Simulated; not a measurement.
Results of r²SCAN+rVV10 (plane waves, PAW) for NbN (P6₃/mmc, No. 194, 4 atoms in the cell; start mp-999357).

Excerpt of the program's output:

```
Relaxation: its limit of steps is 80 (relax.max_steps)
Crystal: 4 atoms, lattice volume = 43.983 Å³
Basis set: ecut = 560 eV, 1343 PW (Γ), exchange–correlation on 72×72×144 points (27 copies of the dense FFT grid, shifted against one another)
Bands: 22, of which v1, the nominal top of the filled ones, is band 18 counted from 1 (17 counted from 0)
Symmetry: 24 space group operations
Space group: P63/mmc (ITA 194), of the structure as read, at distance tolerance 3.5e-5 Å
k-points: 366 of 5760
Initial density: superposition of atomic densities (chi_scale 0.1, normalization cell, long waves kept (reshape's long-wave potential 0.00 eV rms))
Functional: x = r2scan, c = r2scan + rvv10(b = 11.95, C = 0.0093); τ floored in thin density (d = 2e-4 eV/Å³)
SCF iter   1: F=—  HF=-9899.221491 eV  |F-HF|=—  |Δ(HF+E_count)|=         —  Δρ=9.50e-2  dr2=5.45e0  dr2_τ=6.45e-1
SCF iter   2: F=—  HF=-9898.319321 eV  |F-HF|=—  |Δ(HF+E_count)|=   9.02e-1  Δρ=4.19e-2  dr2=5.56e-1  dr2_τ=1.73e-1
  ...
SCF 1 converged in 7 iterations: F = -9898.282321 eV  dr2 = 7.36e-8
Crystal: 4 atoms, lattice volume = 43.983 Å³
Initial density: handed on by an earlier stage of this run
SCF 2 converged in 6 iterations: F = -9898.281331 eV  dr2 = 3.51e-8
Crystal: 4 atoms, lattice volume = 43.983 Å³
SCF 3 converged in 9 iterations: F = -9898.282598 eV  dr2 = 2.97e-12
Crystal: 4 atoms, lattice volume = 43.983 Å³
SCF iter   3: F=—  HF=-9898.282594 eV  |F-HF|=—  |Δ(HF+E_count)|=   1.32e-8  Δρ=3.53e-7  dr2=1.78e-11  dr2_τ=1.92e-11
SCF iter   4: F=-9898.282594 eV  HF=-9898.282594 eV  |F-HF|=0.00e0  |Δ(HF+E_count)|=  4.00e-11  Δρ=9.48e-8  dr2=1.00e-12  dr2_τ=5.70e-13
SCF 4 converged in 4 iterations: F = -9898.282594 eV  dr2 = 1.00e-12
SCF converged after 4 iterations
Free energy (F): -9898.282594 eV
Internal energy: -9898.272971 eV  (E = F + TS)
E sigma→0 (E₀):  -9898.277782 eV
Fermi energy:    18.800300 eV
--- Forces (eV/Å), atoms counted from 1 ---
  atom   1  Nb    -0.00000000    -0.00000000    -0.00000000
  atom   2  Nb    -0.00000000     0.00000000     0.00000000
  atom   3  N      0.00000000     0.00000000     0.00000000
  atom   4  N      0.00000000    -0.00000000     0.00000000
--- Stress (GPa, compression-positive) ---
       -6.171038      -0.000000       0.000000
        0.000000      -6.171038       0.000000
        0.000000       0.000000      -6.164634
  P = ⅓ Tr σ = -6.1689 GPa (-61.689 kbar)
```

Q: Write an input file that could have produced this run (the log leaves some choices open).

A: Several could match; the one computed here: 
Input:
```yaml
crystal:
  lattice:
    - [2.9389335398, 0.0, 0.0]
    - [-1.4694667699, 2.5451911055, 0.0]
    - [0.0, 0.0, 5.8799133512]
  atoms:
    - { symbol: Nb, position: [0.0, 0.0, 0.5] }
    - { symbol: Nb, position: [0.0, 0.0, 0.0] }
    - { symbol: N, position: [0.6666666667, 0.3333333333, 0.25] }
    - { symbol: N, position: [0.3333333333, 0.6666666667, 0.75] }
basis:
  ecutwfc: 560
  ecutrho_ratio: 4
  xc_grid: 3
kpoints:
  mp_grid: { grid: [24, 24, 10] }
hamiltonian:
  xc: r2scan
  dispersion: rvv10
  pseudopotentials: { paw: { folder: ./paw }, kind: paw }
scf:
  occupations: { method: fermi_dirac, width: 0.05 }
output:
  forces: true
  stress: true
  eigenvalues: true
relax:
  f_tol: 0.004
  escape_saddle: false
  max_steps: 80
  cell: { stress_tol: 0.02, fix: [volume] }
```

The cell is one volume of an energy–volume scan, off the minimum.

The PAW data were made under PBE.

Note: the run has no spin polarisation, so it can have missed a magnetic state. Note: the relaxation could not lower the start's symmetry, so the cell can be a saddle point above a distorted one.

Computing time: about 2.2 core-minutes (a rough figure).

A start named mp-… is a Materials Project structure, which need not be a measured phase.
